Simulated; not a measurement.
**The (110) surface of IrAl in its 1x1 cell (cut with top plane Al + Ir, bottom plane Al + Ir), outermost plane spacing 2.13 Å in the ideal cut**

Level of theory: PBE (plane waves to 420 eV, PAW).

Model: 8-atom slab, Al4Ir4, 6.4 Å thick at the start (thin: gaps and levels are the slab's own), 12x9x1 mesh, Fermi-Dirac 0.1 eV, dipole correction, all atoms relaxed; held to the start's symmetry, so lower structures may exist; no spin, no spin-orbit, no U.

The surface energy (mean of both faces) is 1.88 J/m². The surface energy before relaxation comes out as 2.02 J/m² and the work function of the top face comes out as 5.04 eV. The energy released by relaxation is 0.22 eV and the cost comes out as very roughly 2.1 core-minutes.
